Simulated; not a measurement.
Consider MgSe in the rock salt structure (space group Fm-3m, No. 225; a = 5.450 Å).

Structures relaxed with PBEsol, no spin-orbit coupling.

Base:

Simulated powder pattern, Mo Kα, λ = 0.71073 Å (kinematic, ideal powder, no thermal factors, no anomalous dispersion; the 10 strongest lines at most, above 2 %, up to 2θ = 40°):

```
2θ (°)  I/Imax (%)    hkl
------  ----------  -----
12.97           50  (111)
14.99          100  (200)
21.26           77  (220)
24.98           26  (311)
26.11           28  (222)
30.24           13  (400)
33.03           11  (331)
33.91           37  (420)
37.26           27  (422)
39.61          8.6  (511)
```

It is then changed as follows: a negative pressure, −2 GPa.

Problem. Where do the lines fall after the change?

Solution. 
Simulated powder pattern, Mo Kα, λ = 0.71073 Å (kinematic, ideal powder, no thermal factors, no anomalous dispersion; the 10 strongest lines at most, above 2 %, up to 2θ = 40°):

```csv
2θ (°),I/Imax (%),hkl
12.83,50,(111)
14.82,100,(200)
21.02,78,(220)
24.70,26,(311)
25.82,28,(222)
29.90,14,(400)
32.65,11,(331)
33.53,37,(420)
36.84,27,(422)
39.16,8.7,(511)
```

The indices refer to the base's conventional cell; one index is shown for lines that coincide.

Load acts through the strain it causes; cell and atoms are relaxed under it. Stability against distortions was not tested.
